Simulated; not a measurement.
Starting geometry of a relaxation of a model of amorphous Ta$_{18}$O$_{18}$N$_{18}$, as a machine-learned potential (CHGNet) left it. It is a model cell: composition and starting density were chosen by hand, and all elements were melted together.

```xyz
54
Lattice="9.0481 0.0000 0.0000 0.0000 9.0481 0.0000 0.0000 0.0000 9.0481" Properties=species:S:1:pos:R:3 pbc="T T T"
Ta     2.7069     1.7498     1.7378
Ta     2.7479     7.5525     1.4545
Ta     5.7417     0.8251     0.7997
Ta     5.6771     2.9834     3.1210
Ta     1.6716     1.2596     5.4327
Ta     5.5246     9.0012     6.3434
Ta     7.6373     0.5536     3.8626
Ta     2.7239     7.5405     6.8748
Ta     8.2177     2.7998     1.0900
Ta     8.5518     0.0146     7.6743
Ta     8.3211     3.7545     4.6691
Ta     8.2227     6.3354     1.1436
Ta     5.9646     6.3298     3.2175
Ta     4.0160     2.7781     7.4992
Ta     3.9849     8.5100     3.9088
Ta     5.1869     6.1546     8.4700
Ta     8.7111     5.7386     7.2010
Ta     0.6652     6.7656     3.8378
O      0.3449     8.7190     4.0780
O      8.4970     4.5922     0.3245
O      2.4029     7.2598     4.8281
O      1.1039     2.7342     1.5155
O      2.4536     2.7563     6.3117
O      1.6165     5.9879     7.1353
O      0.7384     4.7323     4.0920
O      7.5095     0.0240     6.0580
O      5.7946     1.5357     4.3887
O      6.8012     5.8993     7.5211
O      8.5989     6.5328     5.5506
O      3.8167     3.1006     2.7139
O      5.9659     8.6468     8.2712
O      2.5564     1.0411     3.7253
O      5.5969     1.8875     6.9747
O      1.7012     0.0976     1.3438
O      4.6892     7.0943     6.6037
O      8.4085     3.9619     6.6010
N      7.0804     0.2677     2.0453
N      1.1477     6.4719     1.9450
N      6.3710     4.5687     4.0713
N      8.6473     7.3795     8.6210
N      4.3777     4.5030     8.1697
N      3.6487     0.2368     5.9090
N      6.1733     6.1860     1.2031
N      7.8540     2.5239     3.0719
N      3.9948     6.7987     2.8629
N      3.6704     1.8011     0.0436
N      5.8615     8.1014     4.4012
N      4.2615     0.1905     2.0142
N      6.1462     2.7556     1.1999
N      3.4116     7.2740     8.7335
N      8.9564     1.9405     5.1209
N      7.8760     6.8529     3.0375
N      8.1118     1.4505     8.8133
N      1.3221     9.0373     6.9696
```

These are PBE, scalar-relativistic without spin-orbit coupling (plane waves to 420 eV, PAW) values and carry that method's errors. Sampling: the zone centre alone; Fermi-Dirac width 0.02 eV; no spin polarisation. The cell is held.

Neighbours within Ta-Ta 3.12 Å, Ta-O 2.34 Å, Ta-N 2.66 Å, O-O 1.58 Å, O-N 1.64 Å, N-N 1.70 Å count as bonded. Two cations that share two anions don't count as bonded, nor two that share one unless they lie closer than Ta-Ta 3.04 Å.

What does the relaxation do?

The energy falls by 10 meV/atom in 11 steps, and the largest force component goes from 1.43 to 0.022 eV/Å. The run converged. A later point on a denser mesh shows stress components of up to 5.2 GPa. Mean coordination at one set of cut-offs (metal atoms count anions alone where O, N, F or Cl are present): Ta 5.28 to 5.28, O 2.22 to 2.22, N 3.06 to 3.06. A later run seeded with moments lost them.

Which 12 atoms move most, and how (Å, apart from the cell's own change and a common shift)?


```csv
atom,dx,dy,dz
N52,-0.01,-0.17,0.06
N53,0.16,0.02,-0.04
O19,-0.07,-0.05,-0.14
O23,0.12,0.08,-0.04
N46,-0.10,0.11,0.01
O33,0.02,-0.07,0.12
O27,0.02,0.08,0.10
Ta5,0.08,0.06,0.07
O34,0.00,0.04,-0.11
N37,-0.03,-0.11,0.01
N39,-0.09,0.01,-0.06
O29,0.05,0.05,0.08
```
